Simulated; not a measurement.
A stack in vacuum: 2 layers of MoTe2, started at parallel, no shift (MoTe2 trigonal-prismatic (1H); facing Te atop Te, which symmetry holds and which is mostly a maximum against sliding).

Levels used, each named beside its values: PBE+D3(BJ) (plane waves to 420 eV, PAW); PBE+D3(BJ) with spin-orbit coupling (plane waves to 420 eV, PAW); HSE06 (plane waves to 420 eV, PAW). Geometries and values that name no level are of the first. Values not marked SOC have no spin–orbit coupling; the runs are not spin-polarised. Its k-point mesh 9×9×1, Fermi–Dirac width 0.01 eV. HSE06 ran on meshes of its own (9×9×1); its edges and gaps are taken over the mesh and over extra points off it, mostly where PBE has its edges. A dipole correction is on.

Task: Predict its spacing, binding and gap.

Result: 
```
Property                                                                                                      Result
---------------------------------------------------------------------  ---------------------------------------------
gap between facing atomic planes                                                                              3.99 Å
step of the vacuum level across the stack (top less bottom)                                                  0.00 eV
interaction energy of the frozen layers                                                                 -22.0 meV/Å²
interaction energy without the D3 term at this geometry                                                  +4.5 meV/Å²
PBE gap over the mesh and listed points off it                         1.11 eV, indirect (lowest direct gap 1.16 eV)
valence and conduction edges under the vacuum level of the lower face                               4.81 and 3.70 eV
HSE06 gap at the same geometry                                                                               1.54 eV
PBE+SOC gap at the same geometry                                                                             0.96 eV
```
